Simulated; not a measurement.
Abridged output:

```
Relaxation: its limit of steps is 60 (relax.max_steps)
Pseudopotential: Ti, paw, valence charge 12
Pseudopotential: Pb, paw, valence charge 14
Pseudopotential: O, paw, valence charge 6
Crystal: 5 atoms, lattice volume = 58.157 Å³
Basis set: ecut = 420 eV, 1157 PW (Γ), exchange–correlation on 54×54×54 points (8 copies of the dense FFT grid, shifted against one another)
Bands: 27, of which v1, the nominal top of the filled ones, is band 22 counted from 1 (21 counted from 0)
Symmetry: 8 space group operations
k-points: 75 of 648 (time reversal used)
Functional: x = pbesol(κ = 0.804, μ = 0.12345679012345678), c = pbesol(β = 0.046)
SCF iter   1: F=—  HF=-15915.520830 eV  |F-HF|=—  |Δ(HF+E_count)|=         —  Δρ=1.85e-2  dr2=1.69e-1  ethr=1.77e-3  ⟨swp⟩=6.6  Hψ=9768  notcnv=0
SCF iter   2: F=—  HF=-15915.485410 eV  |F-HF|=—  |Δ(HF+E_count)|=   3.54e-2  Δρ=5.11e-3  dr2=1.63e-2  ethr=3.85e-4  ⟨swp⟩=2.6  Hψ=3689  notcnv=0  defer=54
SCF 1 converged in 6 iterations: F = -15915.482290 eV  dr2 = 2.48e-8
relax step   1: F+E_penalty+E_count = -15915.48228972 eV  Δ(F+E_penalty+E_count) = +0.000e0 eV  max|allowed force component| = 2.203e-4 eV/Å  Δτ_max = 0.0000 Å  P = +8.998 GPa  Ω = 58.157 Å³  (6 SCF iters, dr2 threshold 1.00e-7 eV, accepted)
[... steps on the carried basis left out ...]
relax step  12: F+E_penalty+E_count = -15915.28203517 eV  Δ(F+E_penalty+E_count) = +2.594e-4 eV  max|allowed force component| = 5.757e-5 eV/Å  Δτ_max = 0.0000 Å  P = +17.995 GPa  Ω = 55.731 Å³  stress off target by 7.95e-3 GPa  SCF on the basis re-selected at this cell (its energy is not comparable with the rows above)  (6 SCF iters)
SCF converged after 6 iterations
Free energy (F): -15915.282035 eV
Internal energy: -15915.282035 eV  (E = F + TS)
E sigma→0 (E₀):  -15915.282035 eV
Fermi energy:    13.234345 eV
--- Forces (eV/Å), atoms counted from 1 ---
  atom   1  Ti     0.00000000     0.00000000     0.00005652
  atom   2  Pb     0.00000000     0.00000000    -0.00005092
  atom   3  O      0.00000000     0.00000000     0.00001218
  atom   4  O      0.00000000     0.00000000    -0.00001151
  atom   5  O     -0.00000000    -0.00000000    -0.00001151
--- Stress (GPa, compression-positive) ---
       17.997153      -0.000000      -0.000000
       -0.000000      17.997153       0.000000
       -0.000000       0.000000      17.992046
  P = ⅓ Tr σ = 17.9955 GPa (179.955 kbar)
--- Relaxed structure (10 steps of the walk, 10 accepted, 2 SCFs on fresh bases) ---
  cell:  # Å, volume = 55.7311 Å³
    - [3.8113872259605786, -2.1058861765167972e-33, -1.9450684180633095e-17]
    - [-2.1058861765167972e-33, 3.8113872259605786, 1.0433708783651402e-32]
    - [-1.9802941899620718e-17, 1.0622666376226458e-32, 3.8364692819655946]
  atoms:
    - { symbol: Ti, position: [0.5, 0.5, 0.43718168046297634] }
    - { symbol: Pb, position: [-3.6404341950344356e-18, 7.4480493568087575e-34, -0.054986924733521056] }
    - { symbol: O, position: [0.5, 0.5, 0.9160980650811534] }
    - { symbol: O, position: [0.5, -5.788412676798078e-34, 0.4038535896446957] }
    - { symbol: O, position: [1.8289381758136297e-18, 0.5, 0.4038535896446957] }
```

Q: What was computed, and what are the main results?

A: PbTiO3, 5 atoms in the cell, with PBEsol (plane waves to 420 eV, PAW, no SOC), from a series relaxed to a target (pressure 18 GPa). The last SCF converged to F = -15915.282035 eV, or -3183.0564 eV per atom, at a pressure of 18.00 GPa. The total energy compares only with runs of the same code, potentials and settings.

With Pb present, leaving out spin-orbit coupling can change the band edges. Load acts through the strain it causes; cell and atoms are relaxed under it. No phonon test of stability was made. Competing high-pressure phases were not computed. All final runs are without spin polarisation. The cell was made from PbTiO₃ (space group P4mm, No. 99) by this change: pressure 18 GPa.

Keys are those of the program.
